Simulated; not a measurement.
Consider this model of liquid or glassy (it is in mid-quench) Hf$_{10}$Si$_{10}$O$_{31}$N$_{6}$. The frame is taken from the quench, at a set temperature of 1485 K (mean kinetic temperature of the ramp that ends there 1621 K), run with the CHGNet potential and a short-range wall. O and N atoms were pushed apart under 1.9 Å during the dynamics, to hinder bonds among them. The volume is set by the preparation, not predicted. It is a model cell: composition and starting density were chosen by hand, and all elements were melted together. The stretch lasted under a few ps.

```yaml
crystal:
  lattice:
    - [9.15268, 0.00000, 0.00000]
    - [0.00000, 9.15268, 0.00000]
    - [0.00000, 0.00000, 9.15268]
  atoms:
    - { symbol: Hf, position: [0.36015, 0.68557, 0.42485] }
    - { symbol: Hf, position: [0.90110, 0.04938, 0.94996] }
    - { symbol: Hf, position: [0.23493, 0.22061, 0.82407] }
    - { symbol: Hf, position: [0.94860, 0.40576, 0.16270] }
    - { symbol: Hf, position: [0.07140, 0.44270, 0.50848] }
    - { symbol: Hf, position: [0.80982, 0.78002, 0.31805] }
    - { symbol: Hf, position: [0.41579, 0.24217, 0.50422] }
    - { symbol: Hf, position: [0.56263, 0.46301, 0.23423] }
    - { symbol: Hf, position: [0.50115, 0.97513, 0.29396] }
    - { symbol: Hf, position: [0.28914, 0.70302, 0.05182] }
    - { symbol: Si, position: [0.12258, 0.94795, 0.22168] }
    - { symbol: Si, position: [0.06350, 0.59657, 0.81588] }
    - { symbol: Si, position: [0.76419, 0.17249, 0.41611] }
    - { symbol: Si, position: [0.63361, 0.30408, 0.71496] }
    - { symbol: Si, position: [0.65311, 0.75772, 0.00200] }
    - { symbol: Si, position: [0.78415, 0.60456, 0.62572] }
    - { symbol: Si, position: [0.25204, 0.89193, 0.72870] }
    - { symbol: Si, position: [0.07064, 0.08862, 0.58154] }
    - { symbol: Si, position: [0.52490, 0.63535, 0.77471] }
    - { symbol: Si, position: [0.24990, 0.27024, 0.19766] }
    - { symbol: O, position: [0.45543, 0.47775, 0.45359] }
    - { symbol: O, position: [0.91639, 0.12726, 0.49782] }
    - { symbol: O, position: [0.41430, 0.03528, 0.47862] }
    - { symbol: O, position: [0.45773, 0.29393, 0.74179] }
    - { symbol: O, position: [0.19958, 0.10267, 0.25068] }
    - { symbol: O, position: [0.86075, 0.48612, 0.51807] }
    - { symbol: O, position: [0.97251, 0.21158, 0.03638] }
    - { symbol: O, position: [0.75740, 0.89043, 0.04456] }
    - { symbol: O, position: [0.78276, 0.27925, 0.28216] }
    - { symbol: O, position: [0.70056, 0.01466, 0.32017] }
    - { symbol: O, position: [0.13421, 0.64536, 0.48214] }
    - { symbol: O, position: [0.74130, 0.18382, 0.81254] }
    - { symbol: O, position: [0.05962, 0.10108, 0.78963] }
    - { symbol: O, position: [0.85128, 0.59248, 0.24565] }
    - { symbol: O, position: [0.48449, 0.81649, 0.06352] }
    - { symbol: O, position: [0.38616, 0.74882, 0.64752] }
    - { symbol: O, position: [0.17637, 0.75776, 0.81648] }
    - { symbol: O, position: [0.08300, 0.56628, 0.98102] }
    - { symbol: O, position: [0.92044, 0.66148, 0.72103] }
    - { symbol: O, position: [0.67602, 0.58585, 0.04739] }
    - { symbol: O, position: [0.28407, 0.26262, 0.02701] }
    - { symbol: O, position: [0.11012, 0.91513, 0.59553] }
    - { symbol: O, position: [0.10184, 0.44726, 0.74680] }
    - { symbol: O, position: [0.73475, 0.72868, 0.51137] }
    - { symbol: O, position: [0.06978, 0.92819, 0.04718] }
    - { symbol: O, position: [0.27971, 0.85557, 0.24735] }
    - { symbol: O, position: [0.32782, 0.02547, 0.79269] }
    - { symbol: O, position: [0.98210, 0.89823, 0.34737] }
    - { symbol: O, position: [0.64025, 0.75692, 0.82564] }
    - { symbol: O, position: [0.36378, 0.56565, 0.18174] }
    - { symbol: O, position: [0.39121, 0.56704, 0.89231] }
    - { symbol: N, position: [0.54348, 0.74587, 0.31394] }
    - { symbol: N, position: [0.64684, 0.21307, 0.54002] }
    - { symbol: N, position: [0.44882, 0.25979, 0.24487] }
    - { symbol: N, position: [0.65566, 0.49192, 0.72268] }
    - { symbol: N, position: [0.20282, 0.21987, 0.57306] }
    - { symbol: N, position: [0.13265, 0.38907, 0.28520] }
```

All values below come from PBE, scalar-relativistic without spin-orbit coupling (plane waves to 420 eV, PAW). Sampling: the zone centre alone; Fermi-Dirac width 0.1 eV; no spin polarisation.

Task: What static pressure (without the ions' kinetic part) does the frame have on this sampling and cutoff?

Result: -20.1 kbar

Task: Which atoms bear the largest forces, and how large is the r.m.s. force component?

Result: Si17 (7.07 eV/Å along [-0.24, -0.73, -0.64]), O38 (5.02 eV/Å along [-0.15, -0.08, 0.99]), Si12 (4.97 eV/Å along [-0.15, 0.91, -0.38]), O48 (4.95 eV/Å along [0.72, 0.22, -0.66]), Si19 (4.94 eV/Å along [-0.74, -0.67, 0.08]), O29 (4.53 eV/Å along [0.28, 0.72, -0.63]), O27 (4.50 eV/Å along [0.04, 0.81, 0.58]), O43 (4.37 eV/Å along [0.33, -0.75, -0.58]). The r.m.s. component is 1.74 eV/Å.
